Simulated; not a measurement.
Consider a (110) superlattice of 7 layers of CaO and 7 of CdO (both in the rock salt type), in-plane lattice that of CdO; the cell holds Ca7O14Cd7. Offsets are the edge of CdO less that of CaO.

Methods: PBE (plane waves to 420 eV, PAW); HSE06 (plane waves to 420 eV, PAW); HSE06 with spin-orbit coupling (plane waves to 420 eV, PAW). Geometries and values that name no level are of the first. Values not marked SOC have no spin–orbit coupling; PBE gaps are too small against experiment. Its k-point mesh 9×7×2, Fermi–Dirac width 0.01 eV. HSE06 ran on meshes of its own (5×4×1, 6×4×6, 5×4×5); its edges and gaps are taken over the mesh and over extra points off it, mostly where PBE has its edges.

Q: Predict its period, gap and band alignment.

A: 
| Item | Value |
|---|---|
| period | 23.79 Å |
| in-plane lattice vector | 3.371 Å |
| strain of bulk CaO held on this lattice, in plane and along the normal | -1.32 %, then +0.74 % |
| PBE gap of the superlattice over the mesh and listed points off it | 0.48 eV |
| HSE06 gap of the superlattice over the mesh and listed points off it | 1.63 eV |
| HSE06+SOC gap of the superlattice over the mesh and listed points off it | 1.63 eV |
| valence offset with the HSE06 line-up | +0.36 eV |
| conduction offset with the HSE06 line-up | -4.10 eV |
| valence offset (HSE06+SOC) | +0.36 eV |
| conduction offset (HSE06+SOC) | -4.10 eV |
| alignment (HSE06+SOC) | type I (straddling) |
